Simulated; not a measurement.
Data:

End structure of a constructed model of the (111)B surface of zinc-blende InP (in the relaxation 3 P–P bonds formed), P-terminated, 2x2 P adatom at T4 (bottom of the slab: 3 H on 4 bottom sites):

```xyz
36
Lattice="8.4287 0.0000 0.0000 -4.2144 7.2995 0.0000 0.0000 0.0000 31.0000" Properties=species:S:1:pos:R:3 pbc="T T T"
In     2.0501     1.2495     9.8347
In     6.3739     1.2508     9.8190
In    -0.0035     4.8039     9.8190
In     4.1971     4.8763    10.4664
P     -0.0034     2.4351    10.8250
P      4.2124     2.3676    10.7925
P     -2.0514     6.1174    10.7925
P      2.0336     6.1254    10.7703
In     0.0000     2.4332    13.3795
In     4.2144     2.4332    13.3795
In    -2.1072     6.0829    13.3795
In     2.1072     6.0829    13.3795
P      0.0000     0.0000    14.2397
P      4.2144     0.0000    14.2397
P     -2.1072     3.6497    14.2397
P      2.1072     3.6497    14.2397
In    -0.1201    -0.0734    16.8160
In     4.3324    -0.0682    16.8191
In    -2.1098     3.6512    16.8772
In     2.1107     3.7904    16.8160
P      2.1054     1.2176    16.9539
P      6.3219     1.2291    17.8622
P     -0.0107     4.8597    17.8622
P      4.2259     4.8596    17.8697
In     2.1049     1.2179    19.3873
In     6.3209     1.0136    20.5456
In     0.1755     4.9684    20.5456
In     4.0382     4.9680    20.5511
P      0.3527     2.2295    21.0009
P      3.8595     2.2288    20.9992
P     -2.1076     6.4924    20.9992
P      2.1052     6.0840    21.7548
H      2.0983     1.2217     8.0968
H      6.3257     1.2692     8.0810
H     -0.0435     4.8365     8.0810
P      2.1073     1.2165    22.2837
```

Model: 36-atom slab, 14.7 Å thick at the start with caps and adatoms, 3x3x1 mesh, Fermi-Dirac 0.025 eV, dipole correction, 8 atoms held, the rest relaxed; start symmetry kept, larger cells not searched; no spin, no spin-orbit, no U. In PBE it lies 0.05 eV a 1x1 cell over the lowest computed structure of the same composition (2x2 P adatom at H3).

Task: What gap of the slab on its k-mesh does PBE run with an electronic-structure code give?

Result: 0.44 eV

Task: What highest filled level below the top vacuum level does PBE give?

Result: 5.42 eV
